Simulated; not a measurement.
Step by step: energy of one form of C over another

This concerns the energy of one form of C over another. The value is E(A) − E(B), in meV per atom.

A: C (Imma), 8 atoms in the cell; this is a structure built by hand that this text hasn't matched to a measured one.
```yaml
crystal:
  lattice:
    - [0.00000, 0.00000, 3.22294]
    - [4.89026, 0.00000, 0.00000]
    - [-2.44513, 3.91587, -1.61147]
  atoms:
    - { symbol: C, position: [0.08831, 0.08831, 0.67662] }
    - { symbol: C, position: [0.91169, 0.41169, 0.32338] }
    - { symbol: C, position: [0.91169, 0.91169, 0.32338] }
    - { symbol: C, position: [0.08831, 0.58831, 0.67662] }
    - { symbol: C, position: [0.30324, 0.42683, 0.85366] }
    - { symbol: C, position: [0.94958, 0.07317, 0.14634] }
    - { symbol: C, position: [0.69676, 0.57317, 0.14634] }
    - { symbol: C, position: [0.05042, 0.92683, 0.85366] }
```

B: C (graphite, P6₃/mmc), 4 atoms in the cell. Conventional cell: a = b = 2.4650 Å, c = 6.7419 Å, α = β = 90.00°, γ = 120.00°.

Setting: static, neutral cells (PAW) whose structures rest at the PBE+D3(BJ) level. The program runs with its default PAW set. Other levels take these structures. The lattices are those relaxed with PBE+D3(BJ), so at other levels the solids can be strained, which adds to the spread. No phonons were computed, so the higher form may be unstable once its symmetry is let go.

Total energies of the cells in eV, at zero smearing width. They compare only within one column; the weights balance every element.

```tsv
cell	atoms	weight	PBE+D3(BJ)	LDA
A: C (Imma)	8	+1	-2005.75716	-1940.94522
B: C (graphite)	4	−2	-1004.33912	-971.91362
```

PBE+D3(BJ): (-2005.75716) − 2 × (-1004.33912) = 2.921 eV; dividing by 8 atoms gives 365 meV/atom.

LDA: (-1940.94522) − 2 × (-971.91362) = 2.882 eV; dividing by 8 atoms gives 360 meV/atom.

What follows from the PBE+D3(BJ) value: Against the thermal energy at 300 K, k_BT = 25.9 meV, the difference of 365.1 meV per atom is 14 k_BT. To turn the order at 1000 K, where k_BT = 86.2 meV, the higher one would need 4.2 k_B per atom more entropy.
